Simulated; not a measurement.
```yaml
crystal:
  lattice:
    - [0.00000, 4.05373, 0.00000]
    - [0.00000, 0.00000, 11.38835]
    - [11.68278, 0.00000, 0.00000]
  atoms:
    - { symbol: Bi, position: [0.75000, 0.03872, 0.15817] }
    - { symbol: Sb, position: [0.25000, 0.96118, 0.84486] }
    - { symbol: Sb, position: [0.25000, 0.53882, 0.34486] }
    - { symbol: Bi, position: [0.75000, 0.46128, 0.65817] }
    - { symbol: Sb, position: [0.25000, 0.32404, 0.01539] }
    - { symbol: Bi, position: [0.75000, 0.66657, 0.99104] }
    - { symbol: Bi, position: [0.75000, 0.83343, 0.49104] }
    - { symbol: Sb, position: [0.25000, 0.17596, 0.51539] }
    - { symbol: Se, position: [0.75000, 0.13253, 0.94117] }
    - { symbol: Se, position: [0.25000, 0.86602, 0.05190] }
    - { symbol: Se, position: [0.25000, 0.63398, 0.55190] }
    - { symbol: Se, position: [0.75000, 0.36747, 0.44117] }
    - { symbol: Se, position: [0.25000, 0.20370, 0.21808] }
    - { symbol: Se, position: [0.75000, 0.80450, 0.78198] }
    - { symbol: Se, position: [0.75000, 0.69550, 0.28198] }
    - { symbol: Se, position: [0.25000, 0.29630, 0.71808] }
    - { symbol: Se, position: [0.75000, 0.05992, 0.62633] }
    - { symbol: Se, position: [0.25000, 0.95126, 0.37108] }
    - { symbol: Se, position: [0.25000, 0.54874, 0.87108] }
    - { symbol: Se, position: [0.75000, 0.44008, 0.12633] }
```

Values marked by level come from PBE+D3(BJ) (plane waves to 420 eV, PAW); PBE+D3(BJ) with spin-orbit coupling (plane waves to 420 eV, PAW). Geometries and values that name no level are of the first. Values not marked SOC have no spin–orbit coupling. Its k-point mesh 6×2×2, Fermi–Dirac width 0.01 eV.

Give the composition and order of this alloy cell, and its volume, bond lengths and gap.

A 20-atom cell of (Sb,Bi)2Se3 started in the stibnite structure, site fractions Sb 0.500, Bi 0.500, short-range order -0.20 in the first shell of the mixed sites (0 is random, a negative value favours unlike neighbours), space group Pmc2_1 at the end, an ordered arrangement that its symmetry holds.
The volume per atom is 26.97 Å³, the Bi–Se bonds is 2.947 Å on average, from 2.751 to 3.126 (22) and the Sb–Se bonds is 2.891 Å on average, from 2.650 to 3.101 (22). The check of the structure type comes out as not passed: over a tenth of the atoms count other neighbours than the ideal type within 1.2 times their shortest bond (scaled by covalent radii), so no mixing enthalpy is given, the PBE gap is 0.81 eV from a search of the whole zone (0.91 eV on the k-point mesh alone) and the PBE+SOC gap over the mesh and listed points off it, without such a search, is 0.65 eV. The effect of spin-orbit coupling is therefore to be read against the 0.91 eV, not the 0.81 eV.
